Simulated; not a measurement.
Functionals compared on the 1x1 (111) surface of fcc Cu, in the program (plane waves, PAW). The structure was relaxed with PBE; the other rows are single points on it. Cutoff 420 eV (500 eV for r2SCAN).

Model: 16-atom slab, 6.2 Å thick at the start (thin: gaps and levels are the slab's own), 6x6x1 mesh, Fermi-Dirac 0.1 eV, dipole correction, 8 atoms held, the rest relaxed; held to the start's symmetry, so lower structures may exist; no spin, no spin-orbit, no U. These notes are the PBE run's.

```json
[
 {"functional": "PBE", "work function of the top face (eV)": "4.77", "rough cost of the single point": "–"},
 {"functional": "RPBE", "work function of the top face (eV)": "4.60", "rough cost of the single point": "about 60 core-seconds (a rough figure)"},
 {"functional": "r2SCAN", "work function of the top face (eV)": "…", "rough cost of the single point": "about 110 core-seconds (a rough figure)"}
]
```

Task: Some entries are withheld; supply them.

Result: 
- r2SCAN, work function of the top face (eV): 4.80

The program is an electronic-structure code.
